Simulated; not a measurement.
Consider KI in the rock salt structure (space group Fm-3m, No. 225; a = 7.182 Å). Axes: x, y, z lie along the cube axes.

The values are results of an electronic-structure code, PBE, PAW, cutoff 420 eV, scalar-relativistic without spin-orbit coupling, not measurements.

One thing is altered: the cell is compressed by 2.00 % along z with no lateral relaxation; the atoms relax in the strained cell.

Task: Predict the stress tensor and what it implies for the stiffness.

Result: Stress of the strained cell less that of the base (GPa, compression positive):
```
   0.08    0.00    0.00
   0.00    0.08    0.00
   0.00    0.00    0.56
```

Then −Δσ_ii/ε with ε = -0.0200 gives secant stiffness values (nonlinear terms included at this strain): C33 ≈ 28 GPa.

Whether these cells are dynamically stable was not tested.
